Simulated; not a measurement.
A structure of Ir 12R (hcch) (a stacking that need not occur in nature) off equilibrium:

```
CELL_PARAMETERS angstrom
      2.73769     0.00000     0.00000
     -1.36884     2.37091     0.00000
      0.00000     0.00000    26.82376
ATOMIC_POSITIONS crystal
  Ir 0.00000 0.00000 0.00000
  Ir 0.66667 0.33333 0.08333
  Ir 0.33333 0.66666 0.16667
  Ir 0.00000 0.00000 0.25000
  Ir 0.33333 0.66666 0.33333
  Ir 0.00000 0.00000 0.41667
  Ir 0.66667 0.33333 0.50000
  Ir 0.33333 0.66666 0.58333
  Ir 0.66667 0.33333 0.66667
  Ir 0.33333 0.66666 0.75000
  Ir 0.00000 0.00000 0.83333
  Ir 0.66667 0.33333 0.91667
```

Calculation: PBE (plane waves to 420 eV, PAW). Scalar-relativistic, without spin–orbit coupling. Its k-point mesh 27×27×4, Fermi–Dirac width 0.1 eV.

### Question
What forces act on the atoms (eV/Å, in the order given), and what is the pressure?

### Answer
```json
[
 {"atom": "Ir1", "Fx": "0.000", "Fy": "0.000", "Fz": "0.212"},
 {"atom": "Ir2", "Fx": "0.000", "Fy": "0.000", "Fz": "0.090"},
 {"atom": "Ir3", "Fx": "0.000", "Fy": "0.000", "Fz": "-0.090"},
 {"atom": "Ir4", "Fx": "0.000", "Fy": "0.000", "Fz": "-0.212"},
 {"atom": "Ir5", "Fx": "0.000", "Fy": "0.000", "Fz": "0.212"},
 {"atom": "Ir6", "Fx": "0.000", "Fy": "0.000", "Fz": "0.090"},
 {"atom": "Ir7", "Fx": "0.000", "Fy": "0.000", "Fz": "-0.090"},
 {"atom": "Ir8", "Fx": "0.000", "Fy": "0.000", "Fz": "-0.212"},
 {"atom": "Ir9", "Fx": "0.000", "Fy": "0.000", "Fz": "0.212"},
 {"atom": "Ir10", "Fx": "0.000", "Fy": "0.000", "Fz": "0.090"},
 {"atom": "Ir11", "Fx": "0.000", "Fy": "0.000", "Fz": "-0.090"},
 {"atom": "Ir12", "Fx": "0.000", "Fy": "0.000", "Fz": "-0.212"}
]
```

Pressure: 0.70 GPa.
